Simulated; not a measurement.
## Ca(OH)2 (P-3m1, No. 164)

Calculation: PBE-D4 (plane waves, PAW).

Numerical settings: plane-wave cutoff 500 eV, scalar-relativistic PAW data made under PBE.

Cell: relaxed at this level.

For Ca(OH)2 (P-3m1, No. 164), the volume per atom is 10.81 Å³/atom and the lattice constant a is 3.594 Å. The lattice parameter c is 4.832 Å.

Note: the relaxation could not lower the start's symmetry, so the cell can be a saddle point above a distorted one.

Static lattice: no zero-point or thermal effects.

It cost very roughly 60 core-seconds of CPU time.

The program is a first-principles code.
